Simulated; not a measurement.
**Effect of tensor shear ε_xz = −3.15 % on GaS**

The reference is GaS in the beta-GaS type structure (space group P6_3/mmc, No. 194; a = 3.591 Å, c = 15.449 Å; layered, stacked along the Cartesian z axis). Axes: x lies along a and z along c of the hexagonal cell.

Modification: a pure shear with ε_xz = ε_zx = -0.0315; the atoms relax in the strained cell.

All numbers come from PBE-D3(BJ) (PAW, without spin-orbit coupling). k-mesh 11×11×3 (Γ-centred); smearing 0.05 eV (Fermi–Dirac).

| quantity | base | changed | shift |
|---|---|---|---|
| space group | P6_3/mmc (No. 194) | C2/c (No. 15) | – |
| shortest interatomic distance | 2.341 Å | 2.340 Å | -0.001 Å |
| energy relative to the base (free energy F) | 0 meV/atom | +2.1 meV/atom | +2.1 meV/atom |
| pressure (mean of the normal stresses, compression positive) | 0.0 kbar | 1.2 kbar | +1.2 kbar |
| band gap | 1.56 eV | 1.52 eV | -0.04 eV |
| gap character | – | indirect, Γ → V₂ | – |
| smallest direct gap | 1.65 eV | 1.62 eV | -0.03 eV |
| valence-band top at Γ (three highest levels, from the VBM) | 0.00, -1.42, -1.42 eV | 0.00, -1.43, -1.46 eV | – |
| largest internal atomic displacement | – | 0.161 Å | – |
| stress (xx, yy, zz, yz, xz, xy; compression positive) | – | (-0.06, 0.12, 0.29, 0.00, 0.38, 0.00) GPa | – |

Final structure:

```xyz
8
Lattice="3.5906 0.0000 -0.1131 -1.7953 3.1096 0.0566 -0.4866 0.0000 15.4487" Properties=species:S:1:pos:R:3 pbc="T T T"
Ga    -0.1471     1.9809     2.6399
Ga     1.4049     1.1287    10.3078
Ga     1.4557     1.1287    12.7522
Ga    -0.0963     1.9809     5.0844
S     -0.4237     2.1654     9.2792
S      1.6149     0.9442     1.4983
S      1.7324     0.9442     6.1130
S     -0.3062     2.1654    13.8939
```

Gaps are Kohn–Sham eigenvalue differences; semilocal functionals usually give less than the measured gap. Whether these cells are dynamically stable was not tested. k-point labels follow each cell's own Brillouin zone.
